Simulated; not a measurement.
Start of a relaxation of Ru 7H (hccchhh) (a stacking that need not occur in nature):

```xyz
7
Lattice="2.6953 0.0000 0.0000 -1.3477 2.3342 0.0000 0.0000 0.0000 15.4052" Properties=species:S:1:pos:R:3 pbc="T T T"
Ru     0.0000     0.0000     0.0000
Ru     0.0000     3.1123     2.2007
Ru     0.0000     1.5562     4.4015
Ru     0.0000     0.0000     6.6022
Ru     0.0000     3.1123     8.8029
Ru     0.0000     0.0000    11.0037
Ru     0.0000     3.1123    13.2044
```

All values below come from PBE (plane waves to 420 eV, PAW). Spin–orbit coupling is left out; the runs are not spin-polarised. Its k-point mesh 27×27×7, Fermi–Dirac width 0.1 eV.

Held fixed: nothing of the cell; free forces relaxed under 0.01 eV/Å.

Question: What does it relax into, and how much energy is released?

Answer: The energy falls by 0.060 eV, and the end has space group P-3m1, which the start had and the run cannot lower.

```xyz
7
Lattice="2.7114 0.0000 0.0000 -1.3557 2.3481 0.0000 0.0000 0.0000 15.1861" Properties=species:S:1:pos:R:3 pbc="T T T"
Ru     0.0000     0.0000    -0.0369
Ru     0.0000     3.1308     2.1319
Ru     0.0000     1.5654     4.3389
Ru     0.0000     0.0000     6.5458
Ru     0.0000     3.1308     8.7147
Ru     0.0000     0.0000    10.8511
Ru     0.0000     3.1308    13.0128
```
